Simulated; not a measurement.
Ti–O bond length (Å) in related cells

A. BaTiO3 (cubic perovskite, Pm-3m)
B. BaTiO3 (P4mm)
C. BaTiO3 (Amm2)
D. BaTiO3 (R3m)

Plane-wave PAW calculations with the program, its PAW set soft_1. Each column's cells are at rest at that level. Cells are local rest points, mostly with their start's symmetry. Atoms count as bonded under 1.18 times the sum of their covalent radii (1.35 for H and a metal); two metal atoms count in their first shell alone, and not where both have two or more other neighbours (but for close pairs of Ga, In, Hg or Tl). Mean, with the range where bonds differ.

| cell | r2SCAN (own geometry) |
|---|---|
| A | 1.997 |
| B | 2.014 (1.822 to 2.290) |
| C | 2.017 (1.853 to 2.207) |
| D | 2.017 (1.872 to 2.162) |

With r2SCAN (own geometry) the value is lowest for A and highest for C and D.
